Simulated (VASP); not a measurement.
**GaN: band gap against strain**

GaN (zinc blende, F-43m, 11.776 Å³/atom and stress up to 0.24 GPa in the relaxed cell, cube axes along x, y and z) under an equal strain ε along x and y, with z held. PBE in VASP (plane waves, PAW), 600 eV, 12×12×12 Γ-centred mesh, Gaussian smearing 0.05 eV; ions are relaxed, or left where forces stay under 0.02 eV/Å, within the symmetry of each cell. Gaps are the smallest on the run's k-mesh, which can miss an edge that lies off it, without spin-orbit coupling; in all rows the valence edge lies at Γ and the conduction edge at Γ.

Here s stands for strain and Eg for gap.

| strain (%) | gap (eV) |
|---|---|
| 0.00 | 1.540 |
| 0.50 | 1.461 |
| 1.00 | 1.382 |
| 1.50 | 1.304 |
| 3.00 | ? |

Fit Eg of the 4 rows that show it with a straight line. Means: s 0.75000, Eg 1.4218. About the means, the sum of products is -0.19675 and the sum of squares of s is 1.2500; the slope is their ratio. Least squares gives Eg = 1.5398 - 0.15740·s. Residuals (row less fit): 0.0002, -0.0001, -0.0004, 0.0003; standard error 0.0004 (degrees of freedom: 2). Over these rows the gap moves by -15.74 ± 0.03 eV per unit strain.

What does the fit predict for Eg at s = 3.00, and how far is the calculated value from it?

Eg = 1.5398 - 0.15740 × 3.0 = 1.0676 eV. The calculation gives 1.075 eV, 0.0074 eV above the prediction (1.6 % of the range of Eg in the table). The row lies outside the fitted rows, so this is an extrapolation. The scatter of the fitted rows lies at the last printed digit.

A polynomial of degree 2 through the 6 other runs of the series gives 1.075 there, so most of the miss is curvature that the fit leaves out. GaN is here a metastable form; wurtzite is the usual one. Rows are the converged runs of the series near zero and its far end; series whose fitted rows scatter by over a few per cent of the range, as at a crossing or softening among them, aren't shown in this form, nor equations of state whose B0' disagrees with the runs' pressures. Most that stay on the fit to the last digits aren't either.
